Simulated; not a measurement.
Start of a relaxation of (PbSe)6/(PbTe)6 rock salt (001) superlattice on PbSe +1.0%:

```
CELL_PARAMETERS angstrom
      4.44131     0.00000     0.00000
      0.00000     4.44131     0.00000
      0.00000     0.00000    38.81273
ATOMIC_POSITIONS crystal
  Pb 0.00000 0.00000 0.00000
  Se 0.50000 0.50000 0.00000
  Pb 0.50000 0.50000 0.07950
  Se 0.00000 0.00000 0.07950
  Pb 0.00000 0.00000 0.15900
  Se 0.50000 0.50000 0.15900
  Pb 0.50000 0.50000 0.23849
  Se 0.00000 0.00000 0.23849
  Pb 0.00000 0.00000 0.31799
  Se 0.50000 0.50000 0.31799
  Pb 0.50000 0.50000 0.39749
  Se 0.00000 0.00000 0.39749
  Pb 0.00000 0.00000 0.48082
  Te 0.50000 0.50000 0.48082
  Pb 0.50000 0.50000 0.56799
  Te 0.00000 0.00000 0.56799
  Pb 0.00000 0.00000 0.65516
  Te 0.50000 0.50000 0.65516
  Pb 0.50000 0.50000 0.74233
  Te 0.00000 0.00000 0.74233
  Pb 0.00000 0.00000 0.82950
  Te 0.50000 0.50000 0.82950
  Pb 0.50000 0.50000 0.91667
  Te 0.00000 0.00000 0.91667
```

Computed with PBE (plane waves to 420 eV, PAW). Scalar-relativistic, without spin–orbit coupling. Its k-point mesh 7×7×1, Fermi–Dirac width 0.01 eV.

Held fixed: cell quantities a, b, angles; free forces relaxed under 0.02 eV/Å.

Task: What does it relax into, and how much energy is released?

Result: The energy falls by 0.089 eV, and the end has space group P4/nmm, which the start had and the run cannot lower.

```
CELL_PARAMETERS angstrom
      4.44131     0.00000     0.00000
      0.00000     4.44131     0.00000
      0.00000     0.00000    38.41301
ATOMIC_POSITIONS crystal
  Pb 0.00000 0.00000 0.99744
  Se 0.50000 0.50000 0.99662
  Pb 0.50000 0.50000 0.07739
  Se 0.00000 0.00000 0.07775
  Pb 0.00000 0.00000 0.15853
  Se 0.50000 0.50000 0.15832
  Pb 0.50000 0.50000 0.23896
  Se 0.00000 0.00000 0.23917
  Pb 0.00000 0.00000 0.32010
  Se 0.50000 0.50000 0.31974
  Pb 0.50000 0.50000 0.40005
  Se 0.00000 0.00000 0.40087
  Pb 0.00000 0.00000 0.48200
  Te 0.50000 0.50000 0.48549
  Pb 0.50000 0.50000 0.57144
  Te 0.00000 0.00000 0.56876
  Pb 0.00000 0.00000 0.65438
  Te 0.50000 0.50000 0.65684
  Pb 0.50000 0.50000 0.74311
  Te 0.00000 0.00000 0.74065
  Pb 0.00000 0.00000 0.82605
  Te 0.50000 0.50000 0.82873
  Pb 0.50000 0.50000 0.91549
  Te 0.00000 0.00000 0.91200
```
